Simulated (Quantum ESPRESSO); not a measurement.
Quantum ESPRESSO run on InP (F-43m, 2 atoms in the cell): self-consistent single point.

Computed with PBEsol, PSlibrary PAW (PBE) pseudopotentials (plane waves; Quantum ESPRESSO).

```
CELL_PARAMETERS angstrom
      0.00000     3.01072     3.01072
      3.01072     0.00000     3.01072
      3.01072     3.01072     0.00000
ATOMIC_POSITIONS crystal
  In 0.00000 0.00000 0.00000
  P  0.25000 0.25000 0.25000
```

Reference input (self-consistent single point, DFT, PBE, plane waves, PSlibrary PAW (PBE) pseudopotentials): ecutwfc = 50 Ry; ecutrho = 300 Ry; occupations = smearing; smearing = fd; degauss = 0.000734986 Ry; potentials = {In: In.pbe-dn-kjpaw_psl.1.0.0.UPF, P: P.pbe-n-kjpaw_psl.1.0.0.UPF}; K_POINTS = automatic 5 5 5 0 0 0; conv_thr = 1e-11 Ry. This run's input differs from it in these lines:

```diff
@@ -17,2 +17,3 @@
  degauss = 0.000734986
+ input_dft = 'pbesol'
 /
```

Log, with long lists cut:

```
     Self-consistent Calculation

     iteration #  1     ecut=    50.00 Ry     beta= 0.70

     Threshold (ethr) on eigenvalues was too large:
     Diagonalizing with lowered threshold

     total energy              =    -459.83561102 Ry
     estimated scf accuracy    <       0.09236361 Ry

     iteration #  2     ecut=    50.00 Ry     beta= 0.70

     total energy              =    -459.85863340 Ry
     estimated scf accuracy    <       0.04071083 Ry

     iteration #  3     ecut=    50.00 Ry     beta= 0.70

     total energy              =    -459.86736677 Ry
     estimated scf accuracy    <       0.00051446 Ry

   [... 6 blocks of this kind left out ...]

     iteration # 10     ecut=    50.00 Ry     beta= 0.70

     total energy              =    -459.86750710 Ry
     estimated scf accuracy    <          4.5E-11 Ry

     iteration # 11     ecut=    50.00 Ry     beta= 0.70
     End of self-consistent calculation

     the Fermi energy is     6.0619 ev

!    total energy              =    -459.86750710 Ry
     estimated scf accuracy    <          9.1E-13 Ry
     smearing contrib. (-TS)   =      -0.00000008 Ry
     internal energy E=F+TS    =    -459.86750703 Ry

     convergence has been achieved in  11 iterations

     Forces acting on atoms (cartesian axes, Ry/au):

     atom    1 type  1   force =     0.00000000    0.00000000    0.00000000
     atom    2 type  2   force =     0.00000000    0.00000000    0.00000000

     Total force =     0.000000     Total SCF correction =     0.000000

          total   stress  (Ry/bohr**3)                   (kbar)     P=      -47.60
  -0.00032356  -0.00000000  -0.00000000          -47.60       -0.00       -0.00
  -0.00000000  -0.00032356  -0.00000000           -0.00      -47.60       -0.00
  -0.00000000  -0.00000000  -0.00032356           -0.00       -0.00      -47.60

   JOB DONE.
```

The run converged in 11 iterations. Against the reference run the pressure goes from -2.44 to -4.76 GPa and the gap on the mesh goes from 0.259 to 0.171 eV.

The starting cell comes from a database of computed structures (which also holds hypothetical and non-ambient phases and stackings), without a prior relaxation at this level. Its lattice was rescaled by a random factor within 2.5 % of one. With a pressure of about -5 GPa the cell is away from its equilibrium volume at this level.
